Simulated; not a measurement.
Worked example: self-consistent single point of a (111) slab of Sn (cut from a parent of space group no. 227; 4 atoms in the cell) in the unnamed code.

Computed with PBE (plane waves, PAW; the unnamed code).

```xyz
4
Lattice="4.6022 0.0000 0.0000 2.3011 3.9856 0.0000 0.0000 0.0000 20.5760" Properties=species:S:1:pos:R:3 pbc="T T T"
Sn     4.0269     2.3249     7.0000
Sn     4.0269     2.3249     9.8183
Sn     6.3280     3.6535    10.7577
Sn     6.3280     3.6535    13.5760
```

Reference input (self-consistent single point, DFT, PBE, plane waves, default PAW files): basis.ecutwfc = 30.9 Ry; kpoints.mp_grid.grid = 6 6 1; hamiltonian.xc = pbe; hamiltonian.pseudopotentials = {kind: paw} (the program's default PAW files); scf.occupations.method = fermi_dirac; scf.occupations.width = 0.0015 Ry. This run's input differs from it in these lines:

Unnamed-code input:
```diff
@@ -14,3 +14,3 @@
   mp_grid:
-    grid: [6, 6, 1]
+    grid: [7, 7, 1]
 hamiltonian:
```

The program printed (abridged):

```
SCF iter   1: F=—  HF=-24093.932056 eV  |F-HF|=—  |Δ(HF+E_count)|=         —  Δρ=1.25e-3  dr2=1.90e-2  ethr=1.77e-3  ⟨swp⟩=9.2  Hψ=1424  notcnv=0
all-band conjugate gradients solve this SCF's bands
preconditioner: auto → LDOS
SCF iter   2: F=—  HF=-24093.929666 eV  |F-HF|=—  |Δ(HF+E_count)|=   2.39e-3  Δρ=4.94e-4  dr2=1.79e-3  ethr=3.39e-5  ⟨swp⟩=3.1  Hψ=604  notcnv=0  defer=7
   [... lines left out ...]
SCF iter   5: F=—  HF=-24093.929604 eV  |F-HF|=—  |Δ(HF+E_count)|=   1.37e-5  Δρ=3.68e-5  dr2=1.42e-5  ethr=1.79e-7  ⟨swp⟩=3.0  Hψ=498  notcnv=0  defer=7
SCF iter   6: F=—  HF=-24093.929660 eV  |F-HF|=—  |Δ(HF+E_count)|=   5.54e-5  Δρ=1.13e-5  dr2=1.41e-6  ethr=2.54e-8  ⟨swp⟩=3.0  Hψ=514  notcnv=0  defer=7
SCF iter   7: F=—  HF=-24093.929660 eV  |F-HF|=—  |Δ(HF+E_count)|=   2.66e-8  Δρ=2.16e-6  dr2=1.17e-7  ethr=2.51e-9  ⟨swp⟩=3.0  Hψ=499  notcnv=0  defer=7
SCF iter   8: F=-24093.929660 eV  HF=-24093.929660 eV  |F-HF|=5.66e-9  |Δ(HF+E_count)|=   3.20e-8  Δρ=9.15e-7  dr2=8.19e-9  ethr=1.79e-10  ⟨swp⟩=10.8  Hψ=1118  notcnv=0
SCF 1 converged in 8 iterations: F = -24093.929660 eV  dr2 = 8.19e-9
Free energy (F): -24093.929660 eV
Internal energy: -24093.923142 eV  (E = F + TS)
E sigma→0 (E₀):  -24093.926401 eV
Entropy (-TS):   -0.006518 eV (-1.629 meV/atom)
Fermi energy:    -0.090361 eV
--- Forces (eV/Å), atoms counted from 1 ---
  atom   1  Sn    -0.00000000    -0.00000000    -0.28331095
  atom   2  Sn     0.00000000    -0.00000000    -0.20524697
  atom   3  Sn    -0.00000000     0.00000000     0.20524697
  atom   4  Sn     0.00000000     0.00000000     0.28331095
--- Stress (GPa, compression-positive) ---
       -1.021145      -0.000000      -0.000000
       -0.000000      -1.021145       0.000000
       -0.000000       0.000000       0.872626
  P = ⅓ Tr σ = -0.3899 GPa (-3.899 kbar)
  The stress holds the Pulay correction. Without it, at fixed plane waves, as pw.x and ABINIT print it: P = -0.3983 GPa
```

The run converged in 8 iterations. Against the reference run the free energy drops by 5.1 meV/atom and the largest force moves little (0.286 to 0.283 eV/Å).

The starting cell has typed, rounded lattice constants, without a prior relaxation at this level. The slab is cut from that crystal (grey tin, diamond structure), and its faces are unrelaxed. Both faces end on atoms that keep one bond and have three broken, not on the usual (111) cut, which breaks one bond per surface atom. The run is not spin-polarised. Its lattice was rescaled by up to half a per cent.
